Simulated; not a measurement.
Base system: MoS2 in a hypothetical three-layer stacking (space group P-6m2, No. 187), not the common 2H form. At one of its interfaces, sulfur sits directly above sulfur.

```
MoS2
1.0
    3.17229     0.00000     0.00000
   -1.58615     2.74729     0.00000
    0.00000     0.00000    19.23959
Mo S
3 6
Direct
  0.33333   0.66667   0.00000
  0.66667   0.33333   0.67676
  0.66667   0.33333   0.32324
  0.66667   0.33333   0.08087
  0.66667   0.33333   0.91913
  0.33333   0.66667   0.75765
  0.33333   0.66667   0.24235
  0.33333   0.66667   0.40410
  0.33333   0.66667   0.59590
```

Calculations: unnamed code, r2SCAN+rVV10, PAW, cutoff 500 eV, spin-orbit coupling left out.

One change was made to it. Results:

```csv
quantity,base,after
hole mass (principal values),"0.79, 0.79, 0.93 mₑ","0.47, 0.47, 1.1 mₑ"
electron mass (principal values),"0.61, 0.64, 0.85 mₑ","0.42, 0.50, 0.65 mₑ"
shortest interatomic distance,2.403 Å,2.372 Å
band gap,1.12 eV,0.60 eV
```

### Question
What was done to the base?
A. P = 1.5 GPa
B. P = 3 GPa
C. P = 10 GPa

### Answer
C, P = 10 GPa. For comparison, the band gap in the other runs: P = 1.5 GPa gives 0.99 eV; P = 3 GPa gives 0.90 eV.

Masses are band curvatures over ±0.01 Å⁻¹ around the edge. One number stands for values within 4 % of each other. No symmetry-breaking start was tried, so stability is untested.
